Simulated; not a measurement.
## TiAl (1 0 1) on corundum In2O3 (0 0 1), one O vacancy in the substrate's second oxygen layer from each interface (film strained to the substrate, started from cuts of the bulks and a machine-learned relaxation)

A periodic stack without vacuum, TiAl (1 0 1) on corundum In2O3 (0 0 1), one O vacancy in the substrate's second oxygen layer from each interface (film strained to the substrate, started from cuts of the bulks and a machine-learned relaxation): substrate slab In12O16, film Ti8Al8, surface cells [[0, 1], [-1, 0]] and [[2, 0], [1, 1]], film strained by -2.5 and -1.3 %, outermost planes In/In and AlTi/AlTi as cut, which need not be the usual terminations and can put a slab off its formula.

The start was prepared with a machine-learned potential, and the result is one local minimum, with the in-plane cell held and forces under 0.04 eV/Å; the film can end far from its bulk form.

All values below come from PBE (plane waves to 420 eV, PAW). Scalar-relativistic, without spin–orbit coupling; the runs are not spin-polarised; PBE gaps are too small against experiment. Its k-point mesh 6×6×1, Fermi–Dirac width 0.05 eV.

interface area: 26.9 Å²
period: 25.63 Å
gaps between the outermost planes at the two interfaces: 2.30 and 2.31 Å
In–Ti contacts across the interfaces within 1.22 times the sum of covalent radii: 4, mean 2.95 Å
Al–In contacts across the interfaces within 1.22 times the sum of covalent radii: 2, mean 3.16 Å

```xyz
44
Lattice="5.5752 0.0038 0.0773 2.7893 4.8178 -0.3147 -0.5732 -4.3103 26.0048" Properties=species:S:1:pos:R:3 pbc="T T T"
In     5.6954     1.5688     2.5810
In     5.7186    -1.6376     3.5048
In     2.8446    -0.0308     1.2955
In     3.2308     0.6791     5.2721
O      4.8165    -0.2619     2.1361
O      4.1369    -1.1635     4.8190
O      7.6720     1.1289     3.2630
O      4.5120     2.1032     4.3704
O      1.7810    -1.7419     2.0752
In     5.8566    -0.7037     7.9112
In     3.0676     0.9745     8.4615
In     5.9159     2.4844     6.0157
In     5.7969     2.6052    10.0470
O      3.8208     2.8695     9.2479
O      2.3172     2.2163     6.7307
O      6.7131     0.7821     9.4736
O      2.2105    -0.5109     6.8990
O      4.1074    -0.6433     9.3881
O      4.8166     0.9117     6.9827
In     3.2085     1.9101    12.8652
In     6.0199     3.5236    13.4942
In     5.6913    -0.4111    11.1012
In     6.0881     0.2981    15.0700
O      4.1186     0.5371    14.2313
O      4.0477     3.9576    12.7923
O      4.7798     1.4291    11.5445
O      7.1523     2.0115    14.2992
O      7.1973     2.9870    11.6929
Ti     1.4442     0.1011    17.6344
Ti     4.2365     0.1309    17.5390
Al     0.0400    -2.3529    17.4914
Al     2.8349    -2.2998    17.5787
Ti     1.4037    -1.3551    19.9335
Ti     4.1930    -1.3491    19.9173
Al     2.8124     1.0853    19.7832
Al     5.5812     1.0847    19.8228
Ti     1.3767    -2.6998    22.3573
Ti     4.1629    -2.7023    22.4500
Al     2.7575    -0.3225    22.1920
Al     5.5638    -0.3180    22.2301
Ti     4.1260     0.6609    24.3401
Ti     6.9092     0.6356    24.5135
Al     2.7404    -1.7023    24.7977
Al     5.5206    -1.7516    24.7933
```
